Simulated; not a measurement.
Unnamed-code run on NiSi2 (I4mm, 3 atoms in the cell): self-consistent single point.

Method of the run: PBE (plane waves, PAW; the unnamed code).

The change in words: lattice scaled by 0.98; basis.ecutwfc: 420 eV → 335 eV. Reference geometry:
```yaml
crystal:
  lattice:
    - [0.00000, 2.69688, 2.69688]
    - [2.69688, 0.00000, 2.69688]
    - [2.69688, 2.69688, 0.00000]
  atoms:
    - { symbol: Si, position: [0.25000, 0.25000, 0.25000] }
    - { symbol: Si, position: [0.75000, 0.75000, 0.75000] }
    - { symbol: Ni, position: [0.00927, 0.00927, 0.99073] }
```

Reference input (self-consistent single point, DFT, PBE, plane waves, default PAW files): basis.ecutwfc = 420 eV; kpoints.mp_grid.grid = 11 11 11; hamiltonian.xc = pbe; hamiltonian.pseudopotentials = {kind: paw} (the program's default PAW files); scf.occupations.method = gaussian; scf.occupations.width = 0.1 eV. This run's input differs from it in these lines:

Unnamed-code input:
```diff
@@ -3,5 +3,5 @@
   lattice:
-    - [0.000000, 2.696885, 2.696885]
-    - [2.696885, 0.000000, 2.696885]
-    - [2.696885, 2.696885, 0.000000]
+    - [0.000000, 2.642947, 2.642947]
+    - [2.642947, 0.000000, 2.642947]
+    - [2.642947, 2.642947, 0.000000]
   atoms:
@@ -11,3 +11,3 @@
 basis:
-  ecutwfc: 420.0
+  ecutwfc: 335.0
 kpoints:
```

Output, abridged:

```
SCF iter   1: F=—  HF=-7112.161484 eV  |F-HF|=—  |Δ(HF+E_count)|=         —  Δρ=1.13e-2  dr2=3.23e-2  ethr=1.77e-3  ⟨swp⟩=5.0  Hψ=10853  notcnv=0
all-band conjugate gradients solve this SCF's bands
preconditioner: auto → Kerker (q_TF=auto, 2.573 Å⁻¹)
SCF iter   2: F=—  HF=-7112.155920 eV  |F-HF|=—  |Δ(HF+E_count)|=   5.56e-3  Δρ=1.66e-3  dr2=8.97e-4  ethr=1.24e-4  ⟨swp⟩=2.8  Hψ=4254  notcnv=0  defer=1
   [... lines left out ...]
SCF iter   4: F=—  HF=-7112.156151 eV  |F-HF|=—  |Δ(HF+E_count)|=   6.22e-5  Δρ=2.44e-4  dr2=3.19e-5  ethr=1.32e-6  ⟨swp⟩=2.2  Hψ=2716  notcnv=0  defer=1
SCF iter   5: F=—  HF=-7112.156210 eV  |F-HF|=—  |Δ(HF+E_count)|=   5.91e-5  Δρ=4.93e-5  dr2=1.32e-6  ethr=1.23e-7  ⟨swp⟩=2.1  Hψ=2909  notcnv=0  defer=1
SCF iter   6: F=—  HF=-7112.156211 eV  |F-HF|=—  |Δ(HF+E_count)|=   1.58e-6  Δρ=4.45e-5  dr2=8.05e-7  ethr=5.06e-9  ⟨swp⟩=2.0  Hψ=3252  notcnv=0  defer=1
SCF iter   7: F=-7112.156211 eV  HF=-7112.156211 eV  |F-HF|=3.48e-10  |Δ(HF+E_count)|=  8.92e-10  Δρ=2.06e-6  dr2=1.40e-9  ethr=3.85e-10  ⟨swp⟩=3.2  Hψ=8454  notcnv=0
SCF 1 converged in 7 iterations: F = -7112.156211 eV  dr2 = 1.40e-9
Free energy (F): -7112.156211 eV
Internal energy: -7112.150845 eV  (E = F + TS)
E sigma→0 (E₀):  -7112.153528 eV
Entropy (-TS):   -0.005367 eV (-1.789 meV/atom)
Fermi energy:    14.598245 eV
--- Forces (eV/Å), atoms counted from 1 ---
  atom   1  Si    -0.00000000    -0.00000000     0.32053159
  atom   2  Si    -0.00000000     0.00000000     0.32053159
  atom   3  Ni    -0.00000000     0.00000000    -0.64107078
--- Stress (GPa, compression-positive) ---
       16.525417       0.000000       0.000000
        0.000000      16.525417       0.000000
        0.000000       0.000000      16.303287
  P = ⅓ Tr σ = 16.4514 GPa (164.514 kbar)
  The stress holds the Pulay correction. Without it, at fixed plane waves, as pw.x and ABINIT print it: P = 12.7272 GPa
```

The run converged in 7 iterations. Against the reference run the free energy rises by 73.5 meV/atom, the pressure goes from 4.59 to 16.45 GPa and the largest force goes from 0.520 to 0.641 eV/Å.

The starting cell has typed, rounded lattice constants, without a prior relaxation at this level. Its lattice was rescaled by up to half a per cent. One atom was moved a little off its site on purpose. For this run, on top of that: lattice scaled by 0.98. Spin polarisation is off. The unnamed code's pressure includes its estimate of the finite-basis (Pulay) stress. Without the estimate this run gives 12.73 GPa. The cutoff lies below the one recommended for these files.
